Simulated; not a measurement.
Consider the strain energy of Re, cell A over cell B. The value is E(A) − E(B), in meV per atom.

A: Re (hcp, P6₃/mmc), 2 atoms in the cell, strained: lattice held at the given values; spin state with PBE: run without spin, k-point mesh 19×19×10 on the run's own vectors.
```
Re
1.0
    2.82065     0.00000     0.00000
   -1.41032     2.44275     0.00000
    0.00000     0.00000     4.42884
Re
2
Cartesian
  0.00000   1.62850   1.10721
  1.41032   0.81425   3.32163
```

B: Re (hcp, P6₃/mmc), 2 atoms in the cell; spin state with PBE: run without spin, k-point mesh 24×24×14 on the run's own vectors.
```
CELL_PARAMETERS angstrom
      2.77644     0.00000     0.00000
     -1.38822     2.40446     0.00000
      0.00000     0.00000     4.48079
ATOMIC_POSITIONS crystal
  Re 0.33333 0.66667 0.25000
  Re 0.66667 0.33333 0.75000
```

Computed with an electronic-structure code (plane waves, PAW), the program's default PAW set, cutoff 420 eV, 500 eV for r2SCAN. The structures are at rest with PBE, within the held lattices; other levels are single points on them. Neutral cells; Fermi-Dirac smearing of at most 0.10 eV in the solids, energies taken to zero width. The lattices are those relaxed with PBE or held as stated, so at other levels the solids can be strained, which adds to the spread. A dispersion term (D3(BJ), or D4 for r2SCAN) was computed beside these levels and is taken off wherever the name lacks it. Nuclei at rest; no vibrational terms. Spin-orbit coupling is left out.

Give the value at the level r2SCAN.

30 meV/atom for A less B, so Re (hcp, P6₃/mmc) (B) lies lower.

How does the value move with the functional?


```json
[
 {"Method": "PBE", "value (meV/atom)": "17", "less r2SCAN": "-13"}
]
```

The levels span 13 meV/atom, from PBE (17) to r2SCAN (30).

The program is an electronic-structure code.
